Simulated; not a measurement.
C₃N₄ (P-6m2), PBEsol+D3BJ, rigid bands: N_c = 1.20e20 cm⁻³ at 300 K and an electron conductivity mass of 1.17 mₑ along y (a = (7.09, 0.00, 0.00) Å; b = (-3.55, 6.14, 0.00) Å; c = (0.00, 0.00, 3.58) Å).

### Question
For 1e17 electrons per cm³ at 300 K, place the Fermi level, estimate the Seebeck coefficient of a parabolic band with constant τ, and give mobility and conductivity for τ = 10 fs.

### Answer
The level lies k_BT ln(N_c/n) = 0.183 eV below the conduction-band minimum. S ≈ −(k_B/e)[ln(N_c/n) + 5/2] = -826 μV/K, against -837 μV/K from the full bands (mean over directions). μ = eτ/m = 15.0 cm²/(V·s) and σ = neμ = 0.241 S/cm. τ is assumed, not computed.

Band transport and this doping are assumed; polarons and phonon drag are left out. Spin-orbit coupling is left out. Geometry: cell and atoms relaxed with PBEsol+D3(BJ).

Computed structure with no diffraction record at hand here (it may be known, metastable or hypothetical): C3N4 (P-6m2). PBEsol with a dispersion correction tends to overbind, so the cell can be several per cent short, in bad cases over ten, which usually narrows a gap: C3N4 (P-6m2).
